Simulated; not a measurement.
## PbTiO3, carrier doping

The parent structure is PbTiO$_{3}$ (space group P4mm, No. 99).

```yaml
crystal:
  lattice:
    - [3.84192, 0.00000, 0.00000]
    - [0.00000, 3.84192, 0.00000]
    - [0.00000, 0.00000, 4.48707]
  atoms:
    - { symbol: Ti, position: [0.50000, 0.50000, 0.47506] }
    - { symbol: Pb, position: [0.00000, 0.00000, 0.02361] }
    - { symbol: O, position: [0.50000, 0.50000, 0.86311] }
    - { symbol: O, position: [0.50000, 0.00000, 0.37211] }
    - { symbol: O, position: [0.00000, 0.50000, 0.37211] }
```

Carriers are added at fixed cell with a uniform background; the Fermi–Dirac width is that of 300 K.

Method: r2SCAN, without spin-orbit coupling.

Notes on the quantities. Fermi level from band edge: Fermi level relative to the doped band's edge (positive inside the band; to 0.05 eV).

| electron density (10^21 cm⁻³) | Fermi level from band edge (eV) |
|---|---|
| 3 | 0.35 |
| 7 | ? |
| 10 | 0.65 |
| 20 | 1.00 |

Q: Fit E_F = C n^s, fitted as a line in log–log form (a parabolic band gives s = 2/3) to the rows shown and predict the withheld row.

A: Least squares on the printed values gives C = 0.19 eV, s = 0.55 (largest residual 0.02 eV); this predicts 0.55 eV, and the run gives 0.60 eV, in agreement.

Charged cell with a jellium background: band edges are those of the host's band count, energies are not comparable with the neutral cell, and many-body gap narrowing is missing. Whether these cells are dynamically stable was not tested. All final runs are without spin polarisation.
